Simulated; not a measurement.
Take ZnS in the zinc blende structure (space group F-43m, No. 216; a = 5.4434 Å) as the base. Axes: x, y, z lie along the cube axes.

Computed with DFT with PBE, PAW potentials and a 420 eV plane-wave cutoff, no SOC.

For the base:

The gap character comes out as direct at Γ.

Modification: uniaxial strain ε_zz = −0.50 %, all other strain components held at zero; the atoms relax in the strained cell.

**Question.** What happens to the stress and gap character?

**Answer.** The stress (xx, yy, zz, yz, xz, xy; compression positive) is (0.29, 0.29, 0.49, 0.00, 0.00, 0.00) GPa; the gap character stays direct at Γ.

Gaps are read on the SCF mesh and a high-symmetry path. Whether these cells are dynamically stable was not tested. Labels are those of the standard path for the cell's own space group.
